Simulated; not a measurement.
# KZnF3: response to strain

Consider KZnF$_{3}$ in the cubic perovskite structure (space group Pm-3m, No. 221; a = 4.127 Å). Axes: x, y, z lie along the cube axes.

Strains are applied to the cell and any free atomic positions relax; under biaxial strain the out-of-plane vector relaxes too.

Calculations: PBE (PAW; 420 eV plane waves; no spin-orbit coupling).

Notes on the quantities. energy relative to the base: free energy F.

| biaxial strain, plane normal [001], relaxed out of plane (%) | energy relative to the base (meV/atom) |
|---|---|
| -3 | 11.0 |
| -2.4 | 6.9 |
| -1.8 | 3.8 |
| -1.2 | ? |
| -0.6 | 0.4 |
| 0 | 0.0 |

**Question.** Fit ΔE = Aε² + Bε³ (ε in %) to the rows shown and predict the withheld row.

**Answer.** Least squares on the printed values gives A = 1.10 and B = -0.041 meV/atom (largest residual 0.0 meV/atom); this predicts 1.7 meV/atom, and the run gives 1.7 meV/atom, in agreement.

Whether these cells are dynamically stable was not tested. Many cubic perovskites are stable only at high temperature; tilts and polar distortions were not tested.
